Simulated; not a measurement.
Start from Pb in the fcc (Cu type) structure (space group Fm-3m, No. 225; a = 5.034 Å). Axes: x, y, z lie along the cube axes.

Now apply this change: the cell is compressed by 2.18 % along z with no lateral relaxation, atoms relaxed at fixed cell.

Levels (PAW): PBE (420 eV, no SOC); r2SCAN (500 eV, no SOC).

The geometry is relaxed with PBE.

```
Property        Value
------------  -------
PBE pressure  1.0 GPa
```

With r2SCAN at the same geometry, the pressure falls by 1.12 GPa (1.0 GPa → -0.2 GPa).

Single points use the geometry relaxed with PBE. Their cutoffs differ, which shifts pressures a little. The cells carry an imposed strain or load. No phonon test of stability was made.
